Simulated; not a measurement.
**BP, response to strain**

The reference is BP in the zinc blende structure (space group F-43m, No. 216).

```
CELL_PARAMETERS angstrom
      0.00000     2.27414     2.27414
      2.27414     0.00000     2.27414
      2.27414     2.27414     0.00000
ATOMIC_POSITIONS crystal
  P  0.75000 0.75000 0.75000
  B  0.00000 0.00000 0.00000
```

Cartesian axes are those of the cell as printed.

Strains are applied to the cell and any free atomic positions relax; under biaxial strain the out-of-plane vector relaxes too; under stress the whole cell relaxes.

Levels (PAW, earlier PAW set): PBE (420 eV, scalar-relativistic without spin-orbit coupling); r2SCAN (500 eV, no spin-orbit coupling).

The base cell above is that of PBE; each level relaxes its own structures.

Notes on the quantities. energy relative to the base: free energy F.

```json
[
 {"case": "biaxial strain +1.63 %, plane normal [001], relaxed out of plane", "energy relative to the base, PBE": "+7.2 meV/atom", "energy relative to the base, r2SCAN": "+7.6 meV/atom"},
 {"case": "isotropic strain −3.43 %", "energy relative to the base, PBE": "+69 meV/atom", "energy relative to the base, r2SCAN": "+72 meV/atom"},
 {"case": "isotropic strain +0.54 %", "energy relative to the base, PBE": "+1.5 meV/atom", "energy relative to the base, r2SCAN": "+1.6 meV/atom"},
 {"case": "isotropic strain +0.93 %", "energy relative to the base, PBE": "+4.5 meV/atom", "energy relative to the base, r2SCAN": "+4.7 meV/atom"},
 {"case": "uniaxial strain ε_yy = −1.46 %", "energy relative to the base, PBE": "+2.7 meV/atom", "energy relative to the base, r2SCAN": "+2.8 meV/atom"},
 {"case": "uniaxial strain ε_yy = +0.31 %", "energy relative to the base, PBE": "+0.1 meV/atom", "energy relative to the base, r2SCAN": "+0.1 meV/atom"},
 {"case": "uniaxial strain ε_zz = −1.31 %", "energy relative to the base, PBE": "+2.2 meV/atom", "energy relative to the base, r2SCAN": "+2.3 meV/atom"},
 {"case": "uniaxial strain ε_zz = −0.58 %", "energy relative to the base, PBE": "+0.4 meV/atom", "energy relative to the base, r2SCAN": "+0.4 meV/atom"},
 {"case": "tensor shear ε_xy = +2.85 %", "energy relative to the base, PBE": "+22 meV/atom", "energy relative to the base, r2SCAN": "+23 meV/atom"},
 {"case": "tensor shear ε_xy = −1.08 %", "energy relative to the base, PBE": "+3.2 meV/atom", "energy relative to the base, r2SCAN": "+3.4 meV/atom"},
 {"case": "uniaxial stress, 1 GPa tension along z", "energy relative to the base, PBE": "+0.1 meV/atom", "energy relative to the base, r2SCAN": "+0.1 meV/atom"},
 {"case": "uniaxial stress, 0.5 GPa compression along z", "energy relative to the base, PBE": "0.0 meV/atom", "energy relative to the base, r2SCAN": "0.0 meV/atom"}
]
```

The two levels differ by at most about 2.4 meV/atom. They put the cases in the same order.

Beyond what the load breaks, stability against distortions was not tested.
